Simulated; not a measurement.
# What biaxial strain +1.24 %, plane normal [001], relaxed out of plane does to C

Take C in the graphite type structure (space group P6_3/mmc, No. 194; a = 2.465 Å, c = 6.729 Å; layered, stacked along the Cartesian z axis) as the base. Axes: x lies along a and z along c of the hexagonal cell.

The change: tensile biaxial strain of 1.24 % in the plane normal to [001], as in epitaxy on a mismatched substrate; the out-of-plane cell vector and the atoms relax.

Level of theory: PBE-D3(BJ) (PAW, no spin-orbit coupling), earlier PAW set. Settings: 15×15×5 k-points, 0.05 eV Fermi–Dirac smearing.

| quantity | base | changed | shift |
|---|---|---|---|
| volume per atom | 8.85 Å³ | 9.10 Å³ | +0.25 Å³ |
| shortest interatomic distance | 1.423 Å | 1.441 Å | +0.018 Å |
| pressure (mean of the normal stresses, compression positive) | 0.0 GPa | -10.1 GPa | -10.1 GPa |
| band gap | zero | zero | – |
| out-of-plane strain (rough) | – | +0.28 % | – |
| mean in-plane stress (compression positive) (rough) | – | -15.1 GPa | – |

The mesh was chosen for an insulator and is coarse for the gapless case. Without a gap, meshes like the base's 15×15×5 leave anisotropic stresses uncertain by several tenths of a GPa, and small strain energies with them. Graphite is very soft along c, so even the sign of the small out-of-plane strain is not settled here. No phonon test of stability was made.
